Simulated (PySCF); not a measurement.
PySCF 2.14.0, B3LYP/def2-svp, df: Ag(Cl)(NH3) ([NH3]->[Ag][Cl]), 6 atoms. The geometry is a generated start, not checked to be a minimum at this level.

```yaml
task: energy
method: b3lyp
basis: def2-svp
mol.max_memory: 16000 MB
mf.max_cycle: 100
mf.conv_tol: 1e-09 (default)
mf.grids.level: 3 (default)
effective_core_potentials: those of the basis set, past Kr
basis functions (base settings): 78
grid points (base settings): 84648
```

Machine: one whole node, Arm Neoverse V2, 96 cores on 1 socket, no SMT, 1 L3 cache group; 94 cores' worth of CPU time may be used.

Wall times, medians of two to five repeats, each run alone on the node (launch to exit). Unless noted, each process is bound to its own block of adjacent cores. Build: PyPI wheel: OpenMP (GNU), a bundled serial OpenBLAS 0.3.3 under its C layer, NumPy's threaded OpenBLAS held to generic ARMv8 kernels, libcint, Libxc. Other compilers and libraries give other times. Scratch files lie in a memory file system.

All on 16 threads, 1 BLAS thread. Base settings, kept where nothing else is said: two_electron_scheme = density fitting, mf.init_guess = minao (default), mf.DIIS = CDIIS (default), mf.diis_space = 8 (default), mf.level_shift = 0 (default), mf.damp = 0 (default), mf.diis_start_cycle = 1 (default), mf.diis = true (default), newton = off (default). The settings tried:
- the base settings
- mf.init_guess = huckel
- mf.damp = 0.5, mf.diis_start_cycle = 5
- mf.DIIS = ADIIS
- two_electron_scheme = exact four-centre integrals, newton = Hessian by the SCF's own integrals
- mf.level_shift = 0.2 Hartree
- mf.level_shift = 0.5 Hartree
- mf.DIIS = EDIIS
- mf.diis_space = 16
- mf.diis_space = 4
- mf.init_guess = 1e
- mf.init_guess = atom
- newton = Hessian by the SCF's own integrals
- mf.damp = 0.7, mf.diis_start_cycle = 999, mf.diis = false
- two_electron_scheme = exact four-centre integrals, newton = fitted Hessian

Which of them ends in the fewest Fock builds (products with the orbital Hessian counted alike), and which in the least time?

Fewest Fock builds (products with the orbital Hessian counted alike): mf.init_guess = atom (12); mf.init_guess = huckel (12); mf.damp = 0.5, mf.diis_start_cycle = 5 (12). Shortest time: mf.damp = 0.5, mf.diis_start_cycle = 5, 1.1 s; level within 8 % or the scatter of repeats: mf.init_guess = atom; mf.init_guess = huckel. No convergence: mf.DIIS = EDIIS (without SCF convergence in 100 cycles). Converged, with an energy that differs from the base run's because exact integrals replace density fitting, not because of the solver: two_electron_scheme = exact four-centre integrals, newton = Hessian by the SCF's own integrals (off by energy 0.22 meV/atom; the energy is the higher one); two_electron_scheme = exact four-centre integrals, newton = fitted Hessian (off by energy 0.22 meV/atom; the energy is the higher one).

| setting | Fock builds (products with the orbital Hessian counted alike) | SCF cycles | wall time |
|---|---|---|---|
| mf.damp = 0.5, mf.diis_start_cycle = 5 | 12 | 10 | 1.1 s |
| mf.init_guess = atom | 12 | 10 | 1.2 s |
| mf.init_guess = huckel | 12 | 10 | 1.2 s |
| mf.diis_space = 16 | 14 | 12 | 1.2 s |
| the base settings | 14 | 12 | 1.2 s |
| mf.diis_space = 4 | 17 | 15 | 1.4 s |
| mf.level_shift = 0.2 Hartree | 18 | 16 | 1.4 s |
| mf.DIIS = ADIIS | 19 | 17 | 1.6 s |
| mf.level_shift = 0.5 Hartree | 24 | 22 | 1.7 s |
| mf.init_guess = 1e | 23 | 21 | 1.7 s |
| mf.damp = 0.7, mf.diis_start_cycle = 999, mf.diis = false | 29 | 27 | 1.8 s |
| two_electron_scheme = exact four-centre integrals, newton = Hessian by the SCF's own integrals | 48 | — | 2.6 s |
| newton = Hessian by the SCF's own integrals | 48 | — | 2.7 s |
| two_electron_scheme = exact four-centre integrals, newton = fitted Hessian | 48 | — | 2.7 s |
| mf.DIIS = EDIIS | 101 | 100 | not converged |
